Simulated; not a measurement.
**LiF: response to strain**

The reference is LiF in the rock salt structure (space group Fm-3m, No. 225; a = 4.008 Å). Axes: x, y, z lie along the cube axes.

Strains are applied to the cell and any free atomic positions relax; under biaxial strain the out-of-plane vector relaxes too.

All numbers come from an electronic-structure code, PBEsol, PAW, cutoff 420 eV, scalar-relativistic without spin-orbit coupling.

Candidates:
(a) biaxial strain −1.50 %, plane normal [001], relaxed out of plane
(b) biaxial strain −3.00 %, plane normal [001], relaxed out of plane
(c) biaxial strain +0.50 %, plane normal [001], relaxed out of plane
(d) biaxial strain +2.50 %, plane normal [001], relaxed out of plane
(e) biaxial strain −2.00 %, plane normal [001], relaxed out of plane

Order them by out-of-plane strain, highest first.

(b) biaxial strain −3.00 %, plane normal [001], relaxed out of plane (+2.38 %), (e) biaxial strain −2.00 %, plane normal [001], relaxed out of plane (+1.54 %), (a) biaxial strain −1.50 %, plane normal [001], relaxed out of plane (+1.13 %), (c) biaxial strain +0.50 %, plane normal [001], relaxed out of plane (-0.36 %), (d) biaxial strain +2.50 %, plane normal [001], relaxed out of plane (-1.69 %)

No phonon test of stability was made.
